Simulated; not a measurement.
A computed series for CuI: element substitutions

Take CuI (space group P-3m1, No. 164; a = 4.095 Å, c = 7.210 Å; a cell from a computed database, its experimental status unchecked; layered, stacked along the Cartesian z axis) as the base.

Each row replaces one element on all its sites; cell and atoms are relaxed.

All numbers come from r2SCAN+rVV10 (PAW; 500 eV plane waves; without spin-orbit coupling), earlier PAW set.

```json
[
 {"case": "base", "c/a ratio": "1.761", "band gap": "2.09 eV", "shortest interatomic distance": "2.574 Å"},
 {"case": "I → Se", "c/a ratio": "…", "band gap": "zero", "shortest interatomic distance": "…"},
 {"case": "Cu → Au", "c/a ratio": "1.748", "band gap": "0.57 eV", "shortest interatomic distance": "2.810 Å"},
 {"case": "Cu → Be", "c/a ratio": "2.333", "band gap": "zero", "shortest interatomic distance": "2.582 Å"}
]
```

Complete the table.


- I → Se, c/a ratio: 1.731
- I → Se, shortest interatomic distance: 2.383 Å

With Au and I present, leaving out spin-orbit coupling can change the band edges. No phonon test of stability was made. As relaxed here, CuSe, AuI and BeI are hypothetical phases, not in the database extracts checked. The final runs are not spin-polarised. BeI changed shape or symmetry markedly on relaxing and may have left the parent's structure type. This is not the structure that CuI has at room temperature and ambient pressure.
